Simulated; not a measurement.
The reference is Ti in the hcp (Mg type) structure (space group P6_3/mmc, No. 194; a = 2.9395 Å, c = 4.6539 Å; relaxed with 0.1 eV smearing). Axes: x lies along a and z along c of the hexagonal cell.

Level of theory: PBE (plane waves to 420 eV, PAW, spin-orbit coupling left out), earlier PAW set.

Base values:

- Band gap = zero

The change: tensor shear ε_yz = −1.83 % (engineering shear γ = -0.0366), atoms relaxed at fixed cell.

Question: What happens to the stress, energy relative to the base and band gap?

Answer: The stress (xx, yy, zz, yz, xz, xy; compression positive) amounts to (-0.1, 0.1, 0.1, 1.4, 0.0, 0.0) GPa; the energy goes up by 2.9 meV/atom; the band gap remains zero.

The cells carry an imposed strain or load. Stability against distortions was not tested. All final runs are without spin polarisation.

The program is a quantum-chemistry and plane-wave code.
